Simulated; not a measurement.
Molecules adsorbed on Si(111):H with one OH

Substrate model: Si(111) 1x1 surface, 6 top atoms, 3 bilayers, bottom bilayer H-capped and fixed, every top atom capped by H; cell 11.5 x 6.6 Å; one H replaced by OH; about 7 Å thick over the host's atoms, 18 atoms held. The numbers are results of PBE-D3(BJ) (plane waves to 420 eV, PAW), not measurements. Energies are static, against the free molecule and the relaxed surface, one molecule a surface cell, each from one prepared geometry; negative means bound. Cells are small and meshes coarse, so shifts of a tenth of an eV are possible. Spin was allowed only where an open shell was expected (on metallic slabs mostly not); no spin-orbit coupling or Hubbard U.

```json
[
 {"molecule": "ZrCl4", "D3 part (eV)": "-0.65", "adsorption energy (eV)": "-0.83"},
 {"molecule": "HfCl4", "D3 part (eV)": "-0.63", "adsorption energy (eV)": "-0.83"},
 {"molecule": "SiCl4", "D3 part (eV)": "-0.41", "adsorption energy (eV)": "-0.41"},
 {"molecule": "HF", "D3 part (eV)": "-0.09", "adsorption energy (eV)": "-0.49"},
 {"molecule": "HCl", "D3 part (eV)": "-0.15", "adsorption energy (eV)": "-0.34"},
 {"molecule": "SiH2Cl2", "D3 part (eV)": "-0.33", "adsorption energy (eV)": "-0.37"},
 {"molecule": "TiCl4", "D3 part (eV)": "-0.63", "adsorption energy (eV)": "?"}
]
```

Problem. Fit the adsorption energy against its dispersion part for the complete rows, predict the missing entry, and say how much of the binding the dispersion term explains on this surface.

Solution. Means: D3 part -0.377, adsorption energy -0.545 eV; sum of products of deviations 0.2160, sum of squared deviations of the D3 part 0.2757; slope 0.78, intercept -0.25 eV, scatter 0.12 eV (root mean square). Prediction: 0.78 x (-0.63) + (-0.25) = -0.74 eV; computed: -0.55 eV, a miss of 0.19 eV. The line accounts for 66 % of the variance of the fitted rows. That isn't dispersion's share of the binding itself, which differs by molecule: a small part for HF (-0.09 of -0.49 eV), but practically all of it for SiCl4 (-0.41 of -0.41 eV).
